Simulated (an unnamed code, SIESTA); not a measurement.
**Code comparison for Te2Au (C2/m, 3 atoms in the cell)**

Self-consistent single point.

```yaml
crystal:
  lattice:
    - [3.62209, -2.10455, 0.00000]
    - [3.62209, 2.10455, 0.00000]
    - [-0.01077, 0.00000, 5.19449]
  atoms:
    - { symbol: Te, position: [0.31867, 0.31867, 0.28912] }
    - { symbol: Te, position: [0.68133, 0.68133, 0.71088] }
    - { symbol: Au, position: [0.00000, 0.00000, 0.00000] }
```

Shared settings, as the unnamed code writes them: kpoints.mp_grid.grid = 7 7 5; magnetization.spin_orbit = true; scf.occupations.method = gaussian; scf.occupations.width = 0.1 eV. Potentials and cutoffs stand in the table.

```json
[
 {"code": "unnamed code", "model": "PBEsol with spin-orbit coupling, PAW files made with PBE", "pressure (GPa)": "-2.64", "largest force (eV/Å)": "0.141", "cutoff": "default"},
 {"code": "SIESTA", "model": "GGA PBEsol with spin-orbit coupling, numerical atomic orbitals DZP, PseudoDojo PBEsol fully relativistic norm-conserving potentials (rewritten from UPF to PSML)", "pressure (GPa)": "–", "largest force (eV/Å)": "0.244", "cutoff": "grid 300 Ry"}
]
```

A dash marks a value that a program does not give, or that is left out as unsure.

The spread over the programs that give each value: largest force within 0.103 eV/Å.

SIESTA uses small atom-centred bases, whose incompleteness enters pressures, forces and empty levels differently from a plane-wave cutoff.

The starting cell comes from a database of computed structures (which also holds hypothetical and non-ambient phases and stackings), without a prior relaxation at this level.

Left out of this page: Elk (with a known weakness of the program).

Keys are those of the unnamed code.
